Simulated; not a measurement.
```xyz
12
Lattice="3.1594 0.0000 0.0000 -1.5797 2.7361 0.0000 0.0000 0.0000 39.8600" Properties=species:S:1:pos:R:3 pbc="T T T"
S      1.5797     0.9120     9.2719
W      0.0000     1.8241    10.8481
S      1.5797     0.9120    12.4202
S      0.0000     0.0000    15.3332
W      1.5797     0.9120    16.9063
S      0.0000     0.0000    18.4778
S      0.0000     1.8241    21.3818
W     -1.5797     2.7361    22.9549
S      0.0000     1.8241    24.5263
S      1.5797     0.9120    27.4391
W      0.0000     1.8241    29.0123
S      1.5797     0.9120    30.5879
```

Levels used, each named beside its values: PBE+D3(BJ) (plane waves to 420 eV, PAW); PBE+D3(BJ) with spin-orbit coupling (plane waves to 420 eV, PAW). Geometries and values that name no level are of the first. Values not marked SOC have no spin–orbit coupling. Its k-point mesh 12×12×1, Fermi–Dirac width 0.01 eV. A dipole correction is on.

**Question.** Name the layers and their stacking, and give its gap.

**Answer.** 4 layers of WS2, started at parallel, shifted by (1/3,2/3) (WS2 trigonal-prismatic (1H); facing atoms over hollows or bridges).
step of the vacuum level across the stack (top less bottom): -0.24 eV
PBE gap over the mesh and listed points off it: 1.03 eV, indirect (lowest direct gap 1.68 eV)
valence and conduction edges under the vacuum level of the lower face: 5.15 and 4.12 eV
PBE+SOC gap at the same geometry: 0.90 eV
